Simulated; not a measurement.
Subject: the energy of one form of Si over another. The value is E(A) − E(B), in meV per atom.

A: Si (P6₃/mmc), 4 atoms in the cell; this is a structure built by hand that this text hasn't matched to a measured one, k-point mesh 12×12×6 on the run's own vectors.
```xyz
4
Lattice="3.8512 0.0000 0.0000 -1.9256 3.3353 0.0000 0.0000 0.0000 6.3647" Properties=species:S:1:pos:R:3 pbc="T T T"
Si     0.0000     2.2235     0.4007
Si     1.9256     1.1118     3.5830
Si     1.9256     1.1118     5.9640
Si     0.0000     2.2235     2.7817
```

B: Si (P6₃/mmc), 8 atoms in the cell; this is a structure built by hand that this text hasn't matched to a measured one, k-point mesh 12×12×4 on the run's own vectors.
```
Si
1.0
    3.85869     0.00000     0.00000
   -1.92935     3.34173     0.00000
    0.00000     0.00000    12.67537
Si
8
Direct
  0.00000   0.00000   0.09326
  0.00000   0.00000   0.59326
  0.00000   0.00000   0.90674
  0.00000   0.00000   0.40674
  0.33333   0.66667   0.15591
  0.66667   0.33333   0.65591
  0.66667   0.33333   0.84409
  0.33333   0.66667   0.34409
```

Computed with an electronic-structure code (plane waves, PAW), its PAW set soft_1, cutoff 420 eV, 500 eV for r2SCAN. The structures are at rest with PBE; other levels are single points on them. HSE06 runs on coarser k-point meshes, mended by the PBE difference between the two meshes. Neutral cells; Fermi-Dirac smearing of at most 0.05 eV in the solids, energies taken to zero width. The lattices are those relaxed with PBE, so at other levels the solids can be strained, which adds to the spread. A dispersion term (D3(BJ), or D4 for r2SCAN) was computed beside these levels and is taken off wherever the name lacks it. Space groups of crystals are read within 0.01 Å. No zero-point or thermal terms. No structure search was made; lower ones may exist.

Give the value at the level HSE06.

8 meV/atom for A less B, so Si (P6₃/mmc) (B) lies lower.

How does the value move with the functional?


| Functional | value (meV/atom) | less HSE06 |
|---|---|---|
| PBE | 8 | 0 |
| r2SCAN | 9 | 1 |

The levels shown span only 1 meV/atom, too little to tell them apart.

The program is an electronic-structure code.
